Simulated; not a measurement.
# NbP, response to strain

Take NbP (space group I4_1md, No. 109; a = 3.3469 Å, c = 11.4300 Å; relaxed with 0.1 eV smearing) as the base. Axes: x, y, z lie along a, b, c of the conventional cell.

Strains are applied to the cell and any free atomic positions relax; under stress the whole cell relaxes.

Levels (PAW): PBE (420 eV, without spin-orbit coupling); r2SCAN (500 eV, scalar-relativistic without spin-orbit coupling).

The base cell above is that of PBE; each level relaxes its own structures.

Notes on the quantities. energy relative to the base: free energy F.

```csv
case,"energy relative to the base, PBE","energy relative to the base, r2SCAN"
isotropic strain −2.67 %,+66 meV/atom,+68 meV/atom
isotropic strain −1.96 %,+35 meV/atom,(withheld)
isotropic strain −0.97 %,+8.3 meV/atom,(withheld)
tensor shear ε_xy = +3.80 %,+52 meV/atom,+53 meV/atom
"uniaxial stress, 5 GPa tension along z",+6.6 meV/atom,+6.1 meV/atom
```

**Question.** Complete the table.

**Answer.** 
- isotropic strain −1.96 %, energy relative to the base, r2SCAN: +36 meV/atom
- isotropic strain −0.97 %, energy relative to the base, r2SCAN: +8.5 meV/atom

The two levels differ by at most about 2.1 meV/atom. They put the cases in the same order.

Stability under load was not tested beyond the relaxation. The final runs are not spin-polarised.
